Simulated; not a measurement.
**N on the 1x1 (100) surface of rock-salt TiN (cut with top plane N + Ti), one in a 2x2 cell, started at the site 'bridge N-Ti (span 2.1 Å)'**

The numbers are results of r2SCAN, at the PBE geometry (plane waves to 500 eV, PAW), not measurements.

Slab: 33 atoms, 6.5 Å thick at the start under the adsorbate (thin: gaps and levels are the slab's own); k 5x5x1, smearing 0.1 eV, dipole-corrected; single point; on the structure that PBE left under its start's symmetry; no spin, no spin-orbit, no U, no dispersion correction. At the end it is bonded to N + 3 Ti. In PBE it is, or lies within 0.03 eV of, the lowest of the starts that converged; the order may differ at this level.

* **energy of the end state, in which the adsorbate paired with a surface N atom, against ½ N2(g) at the same level**: 1.25 eV
* **work function of the top face**: 3.92 eV
* **change of the work function**: 1.19 eV
* **change of the step from the bottom to the top vacuum level, against the clean slab**: 1.15 eV
* **height of the binding atom over the mean of the host atoms within 0.3 Å of the top one**: 1.175 Å
* **note**: the adsorbate left its starting site by 0.7 Å
* **cost**: roughly 2.4 core-minutes

A negative adsorption energy means that the adsorbate is more stable on the surface than in its reference.
